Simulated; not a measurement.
Structures of equal composition on the (113) surface of germanium: 1 pair of surface atoms bonded, C on one of 4 surface atoms, no caps; 1 pair of surface atoms bonded, C on one of 4 atoms under the surface, no caps. The slabs share one bottom face, and each structure is named by its start. These are constructed structures in small cells; real faces may alloy, dewet or reconstruct in larger ones, and not all known structures of the face are among them. Slabs of about 14 Å with all that they carry, Fermi-Dirac smearing of 0.025 eV. Bottom of the slabs: built like the top, H on every dangling bond, free. Relaxed from the named starts with such symmetry as they have, on meshes of like density; energies extrapolated to zero smearing; no spin-orbit coupling, no U. Spin-polarised runs, if any, are marked in brackets, and their order is one that fits the cell; the others ran without spin. Where a second, spin-polarised start was run, the lower counts.

Level of theory: PBE (plane waves to 420 eV, PAW).

**Question.** Put the candidates in order of energy per 1x1 cell, lowest first, for PBE.

**Answer.** 1 pair of surface atoms bonded, C on one of 4 surface atoms, no caps (0.000 eV (3 C–Ge bonds formed), gap 0.38 eV on the mesh), 1 pair of surface atoms bonded, C on one of 4 atoms under the surface, no caps (0.267 eV (1 Ge–Ge bonds formed), gap 0.27 eV on the mesh)
